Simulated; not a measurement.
C (diamond structure), cut as [100] wire, round, centred on atom, 0.43 nm across, surface passivated with hydrogen (9 C and 12 H atoms per cell); geometry relaxed with PBE. The relaxation kept the symmetry of its start, so a lower minimum of less symmetry isn't excluded. The period along the axis is held at the bulk value. With PBE the gap on the k-mesh of the run is 4.48 eV. k-points: Γ-centred 1×1×7 mesh; occupations: Fermi-Dirac, 0.020 eV; spin polarisation not allowed. No spin-orbit coupling.

### Question
What gap does the program with HSE06 give on the same geometry and mesh?

### Answer
5.51 eV, wider by 1.03 eV. The lowest empty level lies near the vacuum level and may be a loosely bound state.
